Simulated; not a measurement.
For SnO2 (Pbcn, No. 60, 36 atoms in the cell; start mp-555487; a measured phase of this formula has another space group), PBEsol (PAW) gives:

```
Item                   Result
---------------  ------------
cohesive energy  5.17 eV/atom
band gap              1.15 eV
```

**Question.** What does r²SCAN+rVV10 (PAW) give for the same quantities?

**Answer.** 
- cohesive energy: 5.00 eV/atom (shrinks by 0.17 eV/atom)
- band gap: 2.02 eV (increases by 0.87 eV)

Changes are worked out from the printed values.

Unless a cell is named, each level is at its own relaxed cell.

Levels without +SOC leave out spin–orbit coupling, which shifts energies and cells of such heavy elements.

Spin–orbit coupling is included only where a level's name says +SOC; with heavier elements it mostly lowers gaps and can invert bands. Density-functional gaps are differences of (generalised) Kohn–Sham levels.

Caveats: the relaxation could not lower the start's symmetry, so the cell can be a saddle point above a distorted one (PBEsol, r²SCAN+rVV10). The program's density-functional and Hartree–Fock values are scalar-relativistic unless marked +SOC, with PAW data made under PBE.

A start named mp-… is a Materials Project structure, which need not be a measured phase.
